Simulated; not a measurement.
Here is the system:

End structure of the 1x1 (0001) surface of hcp Co, ferromagnetic:

```xyz
16
Lattice="4.9858 0.0000 0.0000 -2.4929 4.3179 0.0000 0.0000 0.0000 25.5000" Properties=species:S:1:pos:R:3 pbc="T T T"
Co     1.2465     0.7196     9.7630
Co     0.0000     2.8786     9.7630
Co     3.7394     0.7196     9.7630
Co     2.4929     2.8786     9.7630
Co     0.0000     1.4393    11.7164
Co    -1.2465     3.5982    11.7164
Co     2.4929     1.4393    11.7164
Co     1.2465     3.5982    11.7164
Co     1.2465     0.7196    13.7836
Co     0.0000     2.8786    13.7836
Co     3.7394     0.7196    13.7836
Co     2.4929     2.8786    13.7836
Co     0.0000     1.4393    15.7370
Co    -1.2465     3.5982    15.7370
Co     2.4929     1.4393    15.7370
Co     1.2465     3.5982    15.7370
```

Model: 16-atom slab, 6.0 Å thick at the start (thin: gaps and levels are the slab's own), 7x7x1 mesh, Fermi-Dirac 0.1 eV, dipole correction, 8 atoms held, the rest relaxed; held to the start's symmetry, so lower structures may exist; spin-polarised, no spin-orbit, no U.

What is the computed work function of the top face (PBE run with an electronic-structure code)?

4.97 eV
